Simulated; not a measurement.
A 64-atom cell of Na on the Li site in rock-salt LiF, charge 0, off equilibrium (a step of a relaxation). Method: PBE, PAW (plane waves to 420 eV). 2×2×2 shifted k-points, no spin polarisation. The relaxation began from host sites, with small random moves.

```
64
Lattice="8.136 0.000 0.000 0.000 8.136 0.000 0.000 0.000 8.136" Properties=species:S:1:pos:R:3 pbc="T T T"
Na     0.022     0.031     0.046
Li     0.057     2.044     2.051
Li     2.077     0.023     1.999
Li     2.041     2.079    -0.039
F      0.000    -0.059     2.045
F      0.055     2.044     0.022
F      1.981    -0.018    -0.020
F      2.082     2.004     2.055
Li    -0.001    -0.007     4.062
Li     0.030     2.073     6.137
Li     1.986     0.002     6.138
Li     2.025     2.034     4.067
F     -0.028    -0.022     6.054
F     -0.006     2.039     4.064
F      2.037    -0.007     4.063
F      2.001     1.986     6.091
Li    -0.001     4.059     0.000
Li     0.050     6.120     2.006
Li     2.040     4.069     2.041
Li     1.989     6.140     0.012
F     -0.007     4.064     2.037
F      0.060     6.106    -0.004
F      2.027     4.073     0.003
F      2.053     6.119     1.980
Li    -0.007     4.071     4.073
Li     0.011     6.045     6.118
Li     2.031     4.075     6.107
Li     2.031     6.094     4.068
F      0.004     4.075     6.098
F     -0.001     6.098     4.061
F      2.033     4.077     4.067
F      2.017     6.115     6.158
Li     4.072     0.005     0.006
Li     4.075     2.031     2.029
Li     6.054     0.016     2.066
Li     6.116     2.087     0.026
F      4.063     0.001     2.042
F      4.072     2.029    -0.006
F      6.052    -0.030    -0.011
F      6.053     2.001     2.031
Li     4.066     0.002     4.060
Li     4.066     2.034     6.094
Li     6.051     0.028     6.090
Li     6.096     2.029     4.071
F      4.071     0.009     6.102
F      4.064     2.029     4.074
F      6.098    -0.003     4.061
F      6.127     2.005     6.056
Li     4.069     4.066     0.009
Li     4.077     6.102     2.033
Li     6.100     4.059     2.035
Li     6.129     6.053    -0.020
F      4.067     4.065     2.026
F      4.060     6.099    -0.001
F      6.111     4.069     0.001
F      6.043     6.100     2.029
Li     4.073     4.068     4.076
Li     4.067     6.107     6.110
Li     6.105     4.068     6.111
Li     6.096     6.105     4.062
F      4.073     4.067     6.110
F      4.073     6.106     4.061
F      6.109     4.065     4.073
F      6.120     6.045     6.097
```

Task: Which atoms (counted from 1) feel the largest forces, and how much energy is released by the end of this relaxation?

Result: 
```tsv
atom	Fx	Fy	Fz	size (eV/Å)
F7	1.88	0.22	0.08	1.89
F6	-0.23	1.31	-0.02	1.33
F5	-0.02	0.28	1.28	1.31
Na1	-1.03	-0.29	-0.68	1.27
F22	-0.39	-1.16	0.05	1.22
F39	-0.58	0.15	0.01	0.60
```
Relaxation lowers the energy by 0.62 eV.
